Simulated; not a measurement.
The starting structures come from a database of crystals and need not be the phases stable at ambient conditions.

 Where the default PAW files enter, the runs use the earlier of the program's two default sets.

```xyz
4
Lattice="3.9093 0.0000 0.0000 0.0000 5.5221 0.0000 0.0000 0.0000 3.9093" Properties=species:S:1:pos:R:3 pbc="T T T"
Zn     0.0000     1.3084     1.9546
Zn     1.9546     4.2137     0.0000
Se     0.0000     2.7611     0.0000
S      1.9546     0.0000     1.9546
```

Space group of this cell: P-4m2. The cell is taken as given.

Computed with r2SCAN (plane waves, PAW).

No spin-orbit coupling. Scaled by the factor s: all lengths (ions clamped). The k-mesh is 8×6×8 in all rows, and the gaps are read on it.

```tsv
s	mean pressure (GPa)	band gap (eV)
0.98	5.0	2.41
1.00	0.1	2.16
1.02	-3.7	?
```

### Question
Take the slope of the band gap against ln s from the two given rows, extrapolate to s = 1.02, and say what the run there gives.

### Answer
Slope = (2.41 − 2.16) / ln 0.98 = -12.4 eV. The line gives 2.16 + (-12.4) × ln 1.02 = 1.91 eV. The run gives 1.92 eV, which is on the line to within the rounding of the gaps.
